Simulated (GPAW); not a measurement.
A working GPAW input for Sb₂HF₁₃ (P-1, 16 atoms in the cell) (DFT LDA (Perdew-Wang 92), plane waves, GPAW PAW datasets LDA (gpaw-data 1.0.1)):

```python
from ase import Atoms
from ase.units import GPa
from gpaw import GPAW, PW

atoms = Atoms(['Sb', 'Sb', 'H', 'F', 'F', 'F', 'F', 'F', 'F', 'F', 'F', 'F', 'F', 'F', 'F', 'F'],
              cell=[[5.524410, 0.000000, 0.000000],
                    [-0.594477, 6.924759, 0.000000],
                    [-0.649027, -3.456600, 6.887065]],
              positions=[[0.730623, 0.093416, 1.940017],
                         [3.550283, 3.374743, 4.947048],
                         [2.464966, 3.462379, 0.000000],
                         [1.428520, 0.202472, 3.703864],
                         [2.852386, 3.265687, 3.183201],
                         [4.602152, -0.690676, 2.475073],
                         [-0.321246, 4.158835, 4.411992],
                         [3.341125, 3.701691, 0.691668],
                         [0.939781, -0.233532, 6.195397],
                         [0.862246, 5.307993, 1.599314],
                         [3.418660, -1.839834, 5.287751],
                         [2.289537, 0.896683, 1.191393],
                         [1.991369, 2.571476, 5.695672],
                         [-0.080133, 1.813582, 2.007511],
                         [4.361039, 1.654577, 4.879554],
                         [0.000000, 0.000000, 0.000000]],
              pbc=True)

calc = GPAW(mode=PW(950),
            xc='LDA',
            kpts=(3, 3, 3),
            occupations={'name': 'methfessel-paxton', 'width': 0.2, 'order': 1},
            nbands=-22,
            symmetry={'symmorphic': False, 'tolerance': 0.0005},
            maxiter=150,
            txt='-')

atoms.calc = calc

energy = atoms.get_potential_energy()
print('Energy (eV):', round(energy, 6))
forces = atoms.get_forces()
print('Forces (eV/Ang):')
print(forces.round(5))
stress = atoms.get_stress()
print('Stress (GPa, Voigt):', (stress / GPa).round(4))
```

The run converged in 23 iterations: free energy E − TS (from the program's reference atoms) -71.1863 eV; Fermi level (on the code's own zero) -4.14 eV; largest force (vector length) 1.056 eV/Å. Each of these slips is then made, one at a time:

(1)
```diff
-atoms = Atoms(['Sb', 'Sb', 'H', 'F', 'F', 'F', 'F', 'F', 'F', 'F', 'F', 'F', 'F', 'F', 'F', 'F'],
+atoms = Atoms(['Sb', 'Sb', 'H', 'F', 'F', 'F', 'F', 'F', 'F', 'F', 'F', 'F', 'F', 'F', 'F', 'F', 'F'],
-                         [0.000000, 0.000000, 0.000000]],
+                         [0.000000, 0.000000, 0.000000],
+                         [3.726245, -1.654927, 5.635892]],
-            nbands=-22,
+            nbands=-23,
```

(2)
```diff
+            charge=1,
```

Predict the outcome of each change.


(1) One fluorine atom entered a second time at slightly shifted coordinates, so that two atoms overlap without coinciding. The run converged in 30 iterations without an error; against the sound input the largest force goes from 1.056 to 1035 eV/Å.

(2) An unintended net charge. The run converged in 23 iterations without an error; against the sound input the largest force goes from 1.056 to 0.921 eV/Å.

The starting cell comes from a database of computed structures (which also holds hypothetical and non-ambient phases and stackings), without a prior relaxation at this level. In the base run, forces exceed 1 eV/Å. All runs are without spin polarisation, though the formula has too few electrons to fill the fluorine shells (counting Sb⁵⁺, H⁺ and F⁻) and both slips give an odd number of electrons; a magnetic state, which was not tried, may lie lower and have other forces. The run gives no clean gap (levels at the Fermi energy touch, overlap or are partly filled at this smearing), which alone does not show that the compound is a metal. Without a gap this mesh is coarse (it stands for a supercell whose shortest vector is 17 Å).

Left out of this page: 4 runs of the series outside the window shown, repeating another row's setting, or not comparable.
